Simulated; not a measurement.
Inside the gap of an insulator the Bloch states are evanescent, with a wavenumber k + iκ along the transport direction.

```
AlP
1.0
    3.86997     0.00000     0.00000
    0.00000     5.47297     0.00000
    1.93499    -2.73649     1.93499
Al P
1 1
Direct
  0.00000   0.00000   0.00000
  0.50000   0.75000   0.00000
```

The cell is taken as given.

Transport runs along the normal of the first two printed cell vectors, the (110) plane of the conventional cell.

No gap correction and no spin-orbit coupling; mid-gap is the computed energy nearest the middle.

Question: Give the band gap and the smallest decay constant κ at mid-gap that r2SCAN yields.

Answer: Gap 1.92 eV on a 16×16×16 mesh; κ = 0.170 1/Å, at the zone centre.
